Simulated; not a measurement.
**(Ga,Sc)2O3: Ga$_{7}$ScO$_{12}$**

A 40-atom cell of (Ga,Sc)2O3 started in the beta-gallia structure, site fractions Ga 0.875, Sc 0.125, short-range order 0.00 in the first shell of the mixed sites (0 is random, a negative value favours unlike neighbours), space group P1 at the end.

All values below come from PBE (plane waves to 420 eV, PAW). Scalar-relativistic, without spin–orbit coupling; PBE gaps are too small against experiment. Its k-point mesh 3×3×3, Fermi–Dirac width 0.01 eV.

The volume per atom is 11.24 Å³. The Ga–O bonds comes out as 1.969 Å on average, from 1.844 to 2.192 (70) and the O–Sc bonds comes out as 2.062 Å on average, from 1.953 to 2.208 (10). The random arrangement puts one of the two Sc on a tetrahedral site and the other on an octahedral one, so the O–Sc average mixes short four-coordinate and longer six-coordinate bonds; Sc normally prefers octahedral sites. The PBE gap from the mesh and a search of the zone comes out as 2.29 eV.

```
CELL_PARAMETERS angstrom
      4.83558    -1.55896     5.76072
      6.25213     4.65725    -0.01311
     -1.43352     6.22593     5.78015
ATOMIC_POSITIONS crystal
  Ga 0.84724 0.83496 0.83274
  Ga 0.10426 0.57846 0.58959
  Ga 0.59545 0.08958 0.08367
  Ga 0.35019 0.33195 0.34352
  Ga 0.90156 0.41208 0.42076
  Sc 0.14512 0.16961 0.16212
  Ga 0.65322 0.66536 0.66254
  Ga 0.40412 0.91520 0.90753
  Sc 0.03079 0.77527 0.17214
  Ga 0.29338 0.53562 0.91405
  Ga 0.77602 0.03392 0.42617
  Ga 0.53643 0.28421 0.67029
  Ga 0.70985 0.47097 0.08103
  Ga 0.96157 0.21356 0.82788
  Ga 0.46981 0.71661 0.32964
  Ga 0.21565 0.96246 0.58072
  O  0.99754 0.00854 0.73998
  O  0.25248 0.75738 0.49162
  O  0.75323 0.26006 0.99661
  O  0.49797 0.51012 0.24632
  O  0.74870 0.24193 0.50655
  O  0.98724 0.99180 0.26449
  O  0.50619 0.49018 0.75288
  O  0.25780 0.74048 0.99971
  O  0.09353 0.54926 0.36267
  O  0.34505 0.32096 0.09348
  O  0.83652 0.81458 0.60047
  O  0.58208 0.06836 0.84492
  O  0.66331 0.68467 0.89966
  O  0.91027 0.43453 0.65561
  O  0.41749 0.93118 0.15062
  O  0.16340 0.18295 0.40819
  O  0.42967 0.89668 0.67885
  O  0.68234 0.65166 0.43120
  O  0.17556 0.14252 0.92590
  O  0.91843 0.41845 0.18407
  O  0.32612 0.34753 0.57204
  O  0.56945 0.10254 0.31765
  O  0.07727 0.60151 0.81621
  O  0.81369 0.86231 0.05592
```
